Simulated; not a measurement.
```xyz
6
Lattice="4.8232 0.0000 0.0000 0.0000 4.8232 0.0000 0.0000 0.0000 3.1715" Properties=species:S:1:pos:R:3 pbc="T T T"
Sn     0.0000     0.0000     0.0000
Sn     2.4116     2.4116     1.5858
O      1.4761     1.4761     0.0000
O      3.8877     0.9355     1.5858
O      0.9355     3.8877     1.5858
O      3.3471     3.3471     0.0000
```

No spin polarisation.

Method: r2SCAN, spin-orbit coupling left out, earlier PAW set. k-mesh 7×7×10 (Γ-centred); smearing 0.05 eV (Fermi–Dirac).

Problem. Estimate the hole mass (principal values).

Solution. 1.3, 1.3, 1.9 mₑ (at Γ).

Problem. Predict the band gap.

Solution. 1.66 eV.

Problem. What is the computed mean in-plane stress (compression positive)?

Solution. -4.2 GPa.

Problem. Estimate the electron mass (principal values).

Solution. 0.19, 0.23, 0.23 mₑ (at Γ).

The cells carry an imposed strain or load. Masses are band curvatures over ±0.01 Å⁻¹ around the edge. No phonon test of stability was made. The cell was made from SnO$_{2}$ in the rutile structure (space group P4_2/mnm, No. 136) by this change: biaxial strain +1.36 %, plane normal [001], relaxed out of plane.
